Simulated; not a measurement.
Subject: the energy change on adding 3 F to slab B from F2 (gas). Reaction: cell B + 3/2 F2 (gas) → cell A. A negative value means that the right-hand side lies lower.

Cell A: a slab of composition C16H4F4Si16 built on SiC (3C, zinc blende, F-43m) (111), but with a stacking fault: its Si–C bilayers follow A-B-C-B, not the A-B-C-A of zinc blende, so that only the lower 20 of its Si and C atoms are on that crystal's sites, 40 atoms, hexagonal cell of 6.19 Å (33.2 Å²), symmetry P3m1 within 0.02 Å, 10.9 Å thick under 16 Å of vacuum, in-plane vectors held at the crystal's; planes from bottom to top: H4 | C4 | Si4 | C4 | Si4 | C4 | Si4 | C4 | Si4 | F4, its two faces unlike (dipole correction applied); foreign atoms: four times H bound to 1 C at 1.11 Å; four times F bound to 1 Si at 1.60 Å; against B it holds 3 F more, on a cell with four atoms a plane; spin state with PBE: run without spin, k-point mesh 4×4×1.
```
CELL_PARAMETERS angstrom
      6.19386     0.00000     0.00000
      3.09693     5.36404     0.00000
      0.00000     0.00000    27.02721
ATOMIC_POSITIONS crystal
  C  0.00000 0.00000 0.33858
  Si 0.16667 0.16667 0.36061
  C  0.00000 0.50000 0.33858
  Si 0.16667 0.66667 0.36061
  C  0.50000 0.00000 0.33858
  Si 0.66667 0.16667 0.36061
  C  0.50000 0.50000 0.33858
  Si 0.66667 0.66667 0.36061
  C  0.16667 0.16667 0.43073
  Si 0.33333 0.33333 0.45430
  C  0.16667 0.66667 0.43073
  Si 0.33333 0.83333 0.45430
  C  0.66667 0.16667 0.43073
  Si 0.83333 0.33333 0.45430
  C  0.66667 0.66667 0.43073
  Si 0.83333 0.83333 0.45430
  C  0.33333 0.33333 0.52465
  Si 0.16667 0.16667 0.54800
  C  0.33333 0.83333 0.52465
  Si 0.16667 0.66667 0.54800
  C  0.83333 0.33333 0.52465
  Si 0.66667 0.16667 0.54800
  C  0.83333 0.83333 0.52465
  Si 0.66667 0.66667 0.54800
  C  0.16667 0.16667 0.61835
  Si 0.00000 0.00000 0.64076
  C  0.16667 0.66667 0.61835
  Si 0.00000 0.50000 0.64076
  C  0.66667 0.16667 0.61835
  Si 0.50000 0.00000 0.64076
  C  0.66667 0.66667 0.61835
  Si 0.50000 0.50000 0.64076
  H  0.00000 0.00000 0.29765
  H  0.00000 0.50000 0.29765
  H  0.50000 0.00000 0.29765
  H  0.50000 0.50000 0.29765
  F  0.00000 0.00000 0.69986
  F  0.00000 0.50000 0.69986
  F  0.50000 0.00000 0.69986
  F  0.50000 0.50000 0.69986
```

Cell B: a slab of composition C16H4FSi16 built on SiC (3C, zinc blende, F-43m) (111), with the same stacking fault as cell A (bilayers A-B-C-B), so that only the lower 20 of its Si and C atoms are on that crystal's sites, 37 atoms, hexagonal cell of 6.19 Å (33.2 Å²), symmetry P3m1 within 0.02 Å, 10.9 Å thick under 16 Å of vacuum, in-plane vectors held at the crystal's; planes from bottom to top: H4 | C4 | Si4 | C4 | Si4 | C4 | Si4 | C4 | Si4 | F, its two faces unlike (dipole correction applied); foreign atoms: four times H bound to 1 C at 1.11 Å; F bound to 1 Si at 1.62 Å; spin state with PBE: parallel moments, net moment 3.0 μB a cell, k-point mesh 4×4×1.
```
CELL_PARAMETERS angstrom
      6.19386     0.00000     0.00000
      3.09693     5.36404     0.00000
      0.00000     0.00000    27.02721
ATOMIC_POSITIONS crystal
  C  0.00000 0.00000 0.33827
  Si 0.16673 0.16673 0.36024
  C  0.00005 0.49997 0.33816
  Si 0.16673 0.66655 0.36024
  C  0.49997 0.00005 0.33816
  Si 0.66655 0.16673 0.36024
  C  0.49997 0.49997 0.33816
  Si 0.66667 0.66667 0.36015
  C  0.16677 0.16677 0.43035
  Si 0.33333 0.33333 0.45407
  C  0.16677 0.66646 0.43035
  Si 0.33335 0.83333 0.45387
  C  0.66646 0.16677 0.43035
  Si 0.83333 0.33335 0.45387
  C  0.66667 0.66667 0.43024
  Si 0.83333 0.83333 0.45387
  C  0.33333 0.33333 0.52466
  Si 0.16652 0.16652 0.54761
  C  0.33331 0.83335 0.52416
  Si 0.16652 0.66697 0.54761
  C  0.83335 0.33331 0.52416
  Si 0.66697 0.16652 0.54761
  C  0.83335 0.83335 0.52416
  Si 0.66667 0.66667 0.54740
  C  0.16546 0.16546 0.61812
  Si 0.00000 0.00000 0.64033
  C  0.16546 0.66908 0.61812
  Si 0.99962 0.50019 0.64079
  C  0.66908 0.16546 0.61812
  Si 0.50019 0.99962 0.64079
  C  0.66667 0.66667 0.61767
  Si 0.50019 0.50019 0.64079
  H  0.00000 0.00000 0.29735
  H  0.00042 0.49979 0.29724
  H  0.49979 0.00042 0.29724
  H  0.49979 0.49979 0.29724
  F  0.00000 0.00000 0.70019
```

Reference: an isolated F2 molecule (singlet) in a box of 11 × 11 × 13 Å.

Plane-wave PAW calculations with the program, its default PAW set, cutoff 420 eV, 500 eV for r2SCAN. The structures are at rest with PBE, within the held lattices; other levels are single points on them. HSE06 runs on coarser k-point meshes, mended by the PBE difference between the two meshes. Neutral cells; Fermi-Dirac smearing of at most 0.05 eV in the solids, energies taken to zero width. The lattices are those relaxed with PBE or held as stated, so at other levels the solids can be strained, which adds to the spread. Larger cells are relaxed from a start prepared with the learned potential CHGNet, on a coarser mesh till forces fall under 0.03 eV/Å, which some starts already meet. A dispersion term (D3(BJ), or D4 for r2SCAN) was computed beside these levels and is taken off wherever the name lacks it. Static lattices, no vibrational contributions. No structure search was made; lower ones may exist. No search over spin orders was made beyond those shown. Values are for these cell sizes. Cell A has symmetry P3m1 within 0.02 Å and got no random move, so less symmetric positions, which may lie lower, weren't tried. Cell B has symmetry P3m1 within 0.02 Å and got no random move, so less symmetric positions, which may lie lower, weren't tried.

Task: What is the computed value (HSE06)?

Result: -16.85 eV, for cell B + 3/2 F2 (gas) → cell A.

Task: What do the other levels give, and how wide is the spread?

Result: 
```csv
Level,value (eV),less HSE06
PBE,-16.08,0.77
r2SCAN,-17.05,-0.20
```

The levels shown span 0.97 eV, from r2SCAN (-17.05) to PBE (-16.08).
